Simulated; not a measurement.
Start from GaAs in the zinc blende structure (space group F-43m, No. 216; a = 5.7461 Å).

(Cell as relaxed with PBE.)

Levels (PAW, earlier PAW set): PBE (420 eV, no spin-orbit coupling); PBEsol (420 eV, spin-orbit coupling left out).

Each level relaxes its own structure.

| base | PBE | PBEsol |
|---|---|---|
| volume per atom | 23.71 Å³ | 22.66 Å³ |
| lattice parameter a | 10.858 bohr | 10.695 bohr |
| band gap | 0.16 eV | 0.42 eV |

The change: C takes the place of As on all its sites; the structure is relaxed again.

```tsv
quantity	PBE	PBEsol
shortest interatomic distance	3.841 bohr	(withheld)
band gap	zero	(withheld)
```

Question: Predict the PBEsol column.

Answer: 
- shortest interatomic distance, PBEsol: 3.796 bohr
- band gap, PBEsol: zero

PBE's shortest interatomic distance lies 0.0445 bohr above PBEsol's (1.2 %); the two agree on the band gap. Neither level is exact; PBEsol is the comparison here, not a measurement.

Stability against distortions was not tested. As relaxed here, GaC is a hypothetical phase, not in the database extracts checked. All final runs are without spin polarisation. An odd electron count without spin: GaC. A zero or small gap of GaAs can be the functional's error rather than a property of the material.
